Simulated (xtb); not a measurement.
xtb 6.7.1, GFN2-xTB: Ga(NMe2)2(SMe) (C[S][Ga]([N](C)C)[N](C)C), 24 atoms. The geometry is a generated start, not checked to be a minimum at this level.

```yaml
method: GFN2-xTB
"--acc": 1 (default)
"--etemp (K)": 300 (default)
detailed input (--input): "none: ANC optimiser, Lindh (1995) Hessian, microcycle=20, maxdispl=1.0, hlow=0.01 (default)"
basis_functions: 63
valence_electrons: 54
```

```xyz
24

Ga    -0.2156    -0.4888    -0.2416
N      0.1317    -1.6994     1.2079
C     -0.5379    -1.5057     2.4823
C      1.5071    -2.1289     1.3998
H     -0.5605    -2.4564     3.0256
H     -0.0429    -0.7632     3.1273
H     -1.5656    -1.1815     2.2994
H      2.1193    -1.3990     1.9502
H      1.5156    -3.0693     1.9624
H      1.9632    -2.3014     0.4206
N      0.3366     1.3258    -0.2815
C      0.4396     2.0709     0.9595
C      0.2740     2.2021    -1.4351
H      1.3620     2.6653     0.9681
H     -0.4075     2.7552     1.1048
H      0.4708     1.3723     1.7978
H     -0.6226     2.8381    -1.4309
H      1.1507     2.8604    -1.4471
H      0.2848     1.6063    -2.3482
S     -1.1259    -1.6760    -1.9282
C     -1.5495    -0.4236    -3.2076
H     -1.9438     0.4754    -2.7458
H     -2.3121    -0.8779    -3.8327
H     -0.6715    -0.2005    -3.8070
```

The structure is relaxed from this start with --opt LEVEL for the levels crude, sloppy, loose, lax, normal, tight, vtight, extreme, once each. Up to the end of the extreme run atoms move by at most 2.3 Å along an axis.

### Question
What is the loosest level that ends within 1 meV of the extreme run, and how many cycles does it take?

### Answer
tight: 88 cycles against 152, ending 0.36 meV above.

| level | cycles | energy above the extreme run (meV) | gradient norm (eV/Å) |
|---|---|---|---|
| crude | 1 | 150 | 0.12 |
| sloppy | 1 | 150 | 0.12 |
| loose | 1 | 150 | 0.12 |
| lax | 1 | 150 | 0.12 |
| normal | 67 | 1.4 | 0.010 |
| tight | 88 | 0.36 | 0.0043 |
| vtight | 94 | 0.26 | 0.0038 |
| extreme | 152 | — | 0.0017 |
